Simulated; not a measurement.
C11b WSi2: PBE at its full settings (plane-wave cutoff 520 eV, 24×24×24 k mesh, Fermi–Dirac smearing 0.05 eV, no spin polarisation, scalar-relativistic PAW data made under PBE) and at cheaper ones, in a cell of 3 atoms with Γ-centred meshes.

| level and setting | lattice parameter a (Å) | lattice parameter c (Å) | bulk modulus (GPa) |
|---|---|---|---|
| PBE | 3.229 | 7.867 | 217 |
| PBE (200 eV cutoff) | 3.225 | 7.852 | 234 |
| PBE (250 eV cutoff) | 3.233 | 7.886 | 201 |
| PBE (300 eV cutoff) | 3.231 | 7.871 | 217 |
| PBE (Γ point alone) | 3.569 | 8.716 | 20.9 |
| PBE (2×2×2 k mesh) | 3.267 | 7.747 | 211 |
| PBE (4×4×4 k mesh) | 3.228 | 7.890 | 217 |
| PBE (4×4×4 k mesh and 300 eV cutoff) | 3.230 | 7.895 | 214 |
| PBE (6×6×6 k mesh) | 3.229 | 7.865 | 218 |
| PBE (Fermi-Dirac smearing of 0.3 eV) | 3.228 | 7.895 | 213 |

Largest shifts from the full settings: lattice constant a +10.5 % (PBE (Γ point alone)), against a difference of +0.47 % of the full result from the reference 3.214 Å (measured, temperature not stated, no zero-point or thermal correction; as tabulated in Pavlosiuk et al. (2022), arXiv:2202.05362); lattice parameter c +10.8 % (PBE (Γ point alone)), against a difference of +0.46 % of the full result from the reference 7.831 Å (measured, temperature not stated, not corrected to a static lattice; as tabulated in Pavlosiuk et al. (2022), arXiv:2202.05362); bulk modulus -90 % (PBE (Γ point alone)).

The program's density-functional and Hartree–Fock values are scalar-relativistic unless marked +SOC, with PAW data made under PBE.

Run with cheap settings on purpose, which may leave them unconverged: PBE (200 eV cutoff), PBE (250 eV cutoff), PBE (2×2×2 k mesh), PBE (300 eV cutoff), PBE (4×4×4 k mesh and 300 eV cutoff), PBE (4×4×4 k mesh), PBE (6×6×6 k mesh), PBE (Fermi-Dirac smearing of 0.3 eV), PBE (Γ point alone).

The program is a code for electronic structure.
